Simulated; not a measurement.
Input for Al-slab alone, frozen as in the stack:

Input:
```yaml
crystal:
  lattice:
    - [5.685077457, -0.000000029, 0.0]
    - [-2.842538704, 4.923421515, 0.0]
    - [0.0, 0.0, 31.203]
  atoms:
    - { symbol: Al, position: [0.0, 0.0, 0.489332798] }
    - { symbol: Al, position: [-0.000278071, 0.499121944, 0.488208408] }
    - { symbol: Al, position: [0.499400015, 0.000278071, 0.488208408] }
    - { symbol: Al, position: [0.500878056, 0.500599985, 0.488208408] }
    - { symbol: Al, position: [0.832534175, 0.665885099, 0.561572891] }
    - { symbol: Al, position: [0.833350924, 0.167465825, 0.561572891] }
    - { symbol: Al, position: [0.333333333, 0.666666667, 0.561704172] }
    - { symbol: Al, position: [0.334114901, 0.166649076, 0.561572891] }
    - { symbol: Al, position: [0.666666667, 0.833333333, 0.633246902] }
    - { symbol: Al, position: [0.666666667, 0.333333333, 0.633322569] }
    - { symbol: Al, position: [0.166666667, 0.833333333, 0.633246902] }
    - { symbol: Al, position: [0.166666667, 0.333333333, 0.633246902] }
    - { symbol: Al, position: [0.0, 0.0, 0.70649948] }
    - { symbol: Al, position: [0.0, 0.5, 0.706560186] }
    - { symbol: Al, position: [0.5, 0.0, 0.706560186] }
    - { symbol: Al, position: [0.5, 0.5, 0.706560186] }
  symmetry: { detect: true }
basis:
  ecutwfc: 420
  ecutrho_ratio: 4
  xc_grid: 2
kpoints:
  mp_grid: { grid: [9, 9, 1] }
hamiltonian:
  xc: pbe
  dispersion: d3bj
  pseudopotentials: { kind: paw }
scf:
  n_extra_bands: 15
  occupations: { method: fermi_dirac, width: 0.05 }
output:
  forces: true
  eigenvalues: true
efield:
  axis: 3
  dipole_correction: true
```

These are PBE+D3(BJ) (plane waves to 420 eV, PAW) values and carry that method's errors. Spin–orbit coupling is left out. Its k-point mesh 9×9×1, Fermi–Dirac width 0.05 eV. A dipole correction is on.

Problem. What does the end of the output print (band table and long remarks left out, numbers rounded to eight decimals)?

Solution. 
```
SCF converged after 7 iterations
Free energy (F): -8601.180549 eV
Harris-Foulkes:  -8601.180549 eV  (|F-HF|=4.31e-8)
Internal energy: -8601.111682 eV  (E = F + TS)
E sigma→0 (E₀):  -8601.146116 eV
Entropy (-TS):   -0.068867 eV (-4.304 meV/atom)
Fermi energy:    -0.356056 eV
Dipole field:    D = 0.000054 V/Å  (p = 0.000259 e·Å, saw-weighted, corrected)
Work function:   Φ+ = 3.9890 eV   Φ− = 3.9907 eV
Levels:          The Fermi level and band energies are counted from a zero that moves with the ramp; work functions are not
--- Per-component energies (eV) ---
  E_band       = -221.789245
  E_kinetic    = 357.875409
  E_local      = -19420.306967  (includes V_loc(G=0)·N_el)
  E_nonlocal   = 168.028493
  E_hartree    = 9593.955240
  E_xc         = -630.642058
  E_vxc        = -456.264737  (∫ρ·V_xc dr)
  E_paw        = -7477.853464  (= ΣΔE_a)
  E_vpaw       = -59.033986  (= ΣTr[D̂ρ^β])
  E_aug_tail   = -0.000034  (compensation charges beyond the density's cutoff)
  E_efield     = 0.000000  (sawtooth field / dipole correction)
  E_vefield    = -0.000007  (∫n·V_field dr)
  E_ewald      = 8812.021075
  E_disp       = -4.189376  (pairwise vdW)
  E_smearing   = -0.068867  (= −TS)
  E_closure    = 0.000000  (closes the sum)
  Σ components = -8601.180549   (vs F -8601.180549, Δ=0.00e0)
--- Forces (eV/Å), atoms counted from 1 ---
  atom   1  Al    0.00000000    0.00000000    -0.16855937
  atom   2  Al     0.00780864     0.01877180    -0.06503449
  atom   3  Al     0.01235253    -0.01614838    -0.06503449
  atom   4  Al    -0.02016117    -0.00262342    -0.06503449
  atom   5  Al     0.01002851     0.00281715     0.03709818
  atom   6  Al    -0.00257453    -0.01009352     0.03709818
  atom   7  Al     0.00000000    0.00000000    -0.02688964
  atom   8  Al    -0.00745398     0.00727636     0.03709818
  atom   9  Al     0.00613169     0.00573068    -0.00189845
  atom  10  Al    0.00000000     0.00000000    -0.01022918
  atom  11  Al    -0.00802876     0.00244486    -0.00189845
  atom  12  Al     0.00189707    -0.00817554    -0.00189845
  atom  13  Al     0.00000000     0.00000000     0.07851555
  atom  14  Al     0.00212437     0.00158475     0.07221730
  atom  15  Al     0.00031025    -0.00263213     0.07221730
  atom  16  Al    -0.00243462     0.00104738     0.07221730
  max |Σ_I F_I| component: 1.50e-5 eV/Å
```

Cost: about 15 core-seconds (a rough figure).
